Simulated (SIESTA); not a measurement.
Several settings converged on the (001) slab of FeO (cut from a parent of space group no. 225; 8 atoms in the cell)

```xyz
8
Lattice="3.0526 0.0000 0.0000 -3.0526 3.0526 0.0000 0.0000 0.0000 20.4755" Properties=species:S:1:pos:R:3 pbc="T T T"
Fe     0.0000     0.0000     9.1585
Fe    -1.5263     1.5263     7.0000
Fe     0.0000     0.0000    13.4755
Fe    -1.5263     1.5263    11.3170
O     -1.5263     1.5263     9.1585
O      0.0000     0.0000     7.0000
O     -1.5263     1.5263    13.4755
O      0.0000     0.0000    11.3170
```
Moments meant for the start (each program seeds them in its own way; μB, in the order of the atoms Fe Fe Fe Fe O O O O): 4.0 4.0 4.0 4.0 0.0 0.0 0.0 0.0.

Base method: GGA PBEsol, numerical atomic orbitals DZP, PseudoDojo PBEsol standard norm-conserving potentials (rewritten from UPF to PSML) in SIESTA.

Base settings: XC.functional = GGA; XC.authors = PBEsol; potentials = PseudoDojo PBEsol standard; PAO.BasisSize = DZP; PAO.EnergyShift = 0.01 Ry; MeshCutoff = 300 Ry; kgrid.MonkhorstPack = 5 5 1; OccupationFunction = FD; ElectronicTemperature = 10 meV; Spin = polarized.

Core times come from one kind of shared machine, to one figure; runs under 30 s give none.

**The vacuum**

The mesh stays at the base's, so the ladder's end is converged at best in this setting alone.

Only quantities that move along the ladder and can be compared are tabulated; forces are left out, as grid noise moves with the cell.

```csv
vacuum between outermost atoms (Å),free energy less the last step's (meV/atom),core time / last (rough)
3.0,-88.86,0.8
5.0,-4.42,0.9
7.0,-0.01,1
14.0,0.02,1
30.0,0.00,1
```

Smallest vacuum between outermost atoms (Å) that holds the free energy within 0.5 meV/atom of the last step, with all finer ones: 7.0; the step before is off by 4.4 meV/atom.

**The k-point mesh**

Only quantities that move along the ladder and can be compared are tabulated.

```csv
kgrid.MonkhorstPack,free energy less the last step's (meV/atom),largest difference of a force vector from the last step's (eV/Å),core time / last (rough)
3 3 1,32.07,0.071,0.5
5 5 1,0.10,0.052,0.4
6 6 1,2.19,0.066,0.3
8 8 1,0.11,0.016,0.6
24 24 1,0.00,0.000,1
```

Coarsest kgrid.MonkhorstPack that holds the forces within 0.02 eV/Å: not settled: the last two steps still differ by 0.016 eV/Å, over half the tolerance, so the ladder does not show it.

Coarsest kgrid.MonkhorstPack that holds the free energy within 5 meV/atom of the last step, with all finer ones: 5 5 1, at about 0.4 of the last step's time; the step before is off by 32 meV/atom.

**The cutoff of the real-space grid**

The mesh stays at the base's, so the ladder's end is converged at best in this setting alone.

Only quantities that move along the ladder and can be compared are tabulated.

```csv
MeshCutoff,free energy less the last step's (meV/atom),largest difference of a force vector from the last step's (eV/Å),core time / last (rough)
150 Ry (161 Ry used),-7.78,0.005,0.4
210 Ry (264 Ry used),-1.62,0.008,0.5
300 Ry (323 Ry used),-0.66,0.018,0.5
360 Ry (427 Ry used),-0.15,0.007,0.6
600 Ry (726 Ry used),0.00,0.000,1
```

Coarsest MeshCutoff that holds the forces within 0.01 eV/Å: not settled: the last two steps still differ by 0.007 eV/Å, over half the tolerance, so the ladder does not show it.

Coarsest MeshCutoff that holds the free energy within 1 meV/atom of the last step, with all finer ones: 300 Ry (323 Ry used); the step before is off by 1.6 meV/atom.

On the base run: the starting cell has typed, rounded lattice constants, without a prior relaxation at this level. The slab is cut from that crystal, and its faces are unrelaxed. Its lattice was rescaled by up to half a per cent. The typed start is ferromagnetic, whereas bulk FeO is antiferromagnetic in its ground state. The magnetic order is the one reached from that start; others were not searched systematically, so this need not be the slab's lowest state. Values carry the incompleteness of an atom-centred basis. In the base run, forces exceed 1 eV/Å. Without a gap this mesh is coarse (it stands for a supercell whose shortest in-plane vector is 15 Å).
